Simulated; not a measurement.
**Response to strain in Au**

The reference is Au in the fcc (Cu type) structure (space group Fm-3m, No. 225; a = 4.083 Å). Axes: x, y, z lie along the cube axes.

Strains are applied to the cell and any free atomic positions relax; under biaxial strain the out-of-plane vector relaxes too; under stress the whole cell relaxes.

Levels (PAW): PBEsol (420 eV, spin-orbit coupling left out); r2SCAN (500 eV, spin-orbit coupling left out).

Pressures by level, all at the geometries relaxed with PBEsol:

| case | PBEsol | r2SCAN |
|---|---|---|
| base | 0.0 GPa | 5.1 GPa |
| biaxial strain +0.31 %, plane normal [111], relaxed out of plane | -0.4 GPa | 4.7 GPa |
| uniaxial strain ε_xx = −0.57 % | 1.0 GPa | 6.1 GPa |
| uniaxial strain ε_zz = +0.55 % | -0.9 GPa | ? |
| tensor shear ε_xz = −0.94 % | 0.0 GPa | 5.1 GPa |
| uniaxial stress, 8 GPa tension along z | -2.7 GPa | ? |

Task: What belongs in the blanks?

Result: 
- uniaxial strain ε_zz = +0.55 %, r2SCAN: 4.1 GPa
- uniaxial stress, 8 GPa tension along z, r2SCAN: 2.2 GPa

Single points use the geometry relaxed with PBEsol. Their cutoffs differ, which shifts pressures a little. Without a gap, meshes like the base's 20×20×20 leave anisotropic stresses uncertain by several tenths of a GPa, and small strain energies with them. Stability under load was not tested beyond the relaxation.
